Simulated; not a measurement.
**H on the 1x1 (111) surface of ceria (cut with top plane O), one in a 2x2 cell, started at the site 'top O'**

Host crystal: ceria, with a band gap (PBE, scalar-relativistic without spin-orbit coupling).

These are r2SCAN, at the PBE geometry and the start's symmetry (plane waves to 500 eV, PAW) values and carry that method's errors.

Model: 37-atom slab, 7.8 Å thick at the start under the adsorbate (thin: gaps and levels are the slab's own), 3x3x1 mesh, Fermi-Dirac 0.01 eV, dipole correction, single point; on the structure that PBE left under its start's symmetry; spin-polarised, ending with about 1.0 μB a cell, spread over several Ce atoms (at most 0.35 μB on one) rather than localised as a single Ce³⁺; orders that need a larger cell were not tried, no spin-orbit, no U, no dispersion correction. The slab shows no gap over 0.04 eV on its mesh. The program's check for a lower electronic state was not made. At the end it is bonded to O. In PBE it is, or lies within 0.03 eV of, the lowest of the starts that converged; the order may differ at this level.

| Item | Value |
|---|---|
| adsorption energy against ½ H2(g) at the same level | -0.85 eV |
| change of the step from the bottom to the top vacuum level, against the clean slab | -0.86 eV |
| height of the binding atom over the mean of the host atoms within 0.3 Å of the top one | 97.1 pm |
| nearest host atoms of the binding atom | O at 0.97 Å, Ce at 3.18 Å, Ce at 3.18 Å |
| cost | very roughly 100 core-minutes |

A negative adsorption energy means that the adsorbate is more stable on the surface than in its reference.
